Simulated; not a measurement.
Surface dipole of S on the unreconstructed (100) surface of rock-salt TiC (top plane C + Ti) against coverage, at the site 'top C', the lowest in the largest cell among the sites where it stayed whole and in place in three cells or more (slabs this thin don't tell apart sites within some 0.05 eV). Each cell holds one S; the change of the work function counts from the clean slab in the same cell, the adsorption energy from ⅛ S8(g) (no zero-point or thermal terms).

These are PBE (plane waves to 420 eV, PAW) values and carry that method's errors.

Slabs of 4 planes (6.6 Å), the lower half held, dipole-corrected, Fermi-Dirac smearing 0.1 eV, no spin-orbit coupling.

```
area an adsorbate A (Å²)  k-mesh  Δφ (eV)  E_ads (eV)  height (Å)  moment of the cell (μB)
------------------------  ------  -------  ----------  ----------  -----------------------
84.5                         4x4     0.17       -1.14        1.68                     0.00
37.6                         5x5     0.31       -1.12        1.68                     0.00
18.8                        5x10    -0.02       -0.91        1.71                     0.00
9.4                        10x10    -0.57       -0.56        1.70                     0.00
```

Problem. Work out the dipole that each adsorbate adds along the outward normal, from the Helmholtz relation, and say how it changes with coverage.

Solution. A sheet of dipoles p at n = 1/A per area shifts the vacuum level, Δφ = −e n p/ε₀, so p = −ε₀ A Δφ/e with ε₀ = 0.005526 e/(V·Å) and 1 e·Å = 4.803 D. A = 84.5 Å²: p = -0.079 e·Å = -0.38 D. A = 37.6 Å²: p = -0.064 e·Å = -0.31 D. A = 18.8 Å²: p = 0.002 e·Å = 0.01 D. A = 9.4 Å²: p = 0.030 e·Å = 0.14 D. The dipole points into the surface at the lowest coverage (positive end inward, raising the work function) and also at A = 37.6 Å². At 18.8 Å² it is zero within what such thin slabs and differing meshes can tell, and at 9.4 Å² it clearly points outward.

Topping's model of dipoles that weaken each other is not fitted: it wants three cells n × n with a clear dipole that keeps its sign and shrinks with coverage.

Binding. From the thinnest to the densest layer E_ads moves by 0.58 eV: binding is weaker in the densest layer. The slabs are thin and the meshes differ from cell to cell, which leaves some hundredths of an eV open.
